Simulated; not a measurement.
VSi2 under a change: pressure 4.2 GPa

Consider VSi$_{2}$ (space group P6_222, No. 180; a = 4.531 Å, c = 6.325 Å; weakly magnetic (sensitive to the mesh)).

It is then changed as follows: cell and atoms relaxed at a pressure of 4.2 GPa.

Computed with Kohn–Sham DFT with the r2SCAN functional, run with PAW and 500 eV plane waves, scalar-relativistic without spin-orbit coupling. Γ-centred 12×12×8 mesh, Fermi–Dirac width 0.05 eV.

The volume per atom drops by 0.26 Å³, from 12.49 Å³ to 12.23 Å³ and the density goes up by 0.10 g/cm³ to 4.85 g/cm³. The c/a ratio goes up by 0.002 to 1.398 and the shortest interatomic distance falls by 0.015 Å (2.464 Å → 2.449 Å). The enthalpy H = E + PV relative to the base's energy comes out as +0.32 eV/atom and the band gap is still zero. The cell stays weakly magnetic (sensitive to the mesh) and the largest site moment shrinks from 0.08 μB to 0.04 μB.

Cost of the whole job for the changed cell (relaxation, final SCF and bands): around 24 core-minutes (rough).

The magnetic state is the one reached from the starting moments; the real material's order can differ, and small cells can't hold many antiferromagnetic ones. Load acts through the strain it causes; cell and atoms are relaxed under it. No phonon test of stability was made. Starting moments died away, wholly or in part, for the base; another magnetic solution may exist.
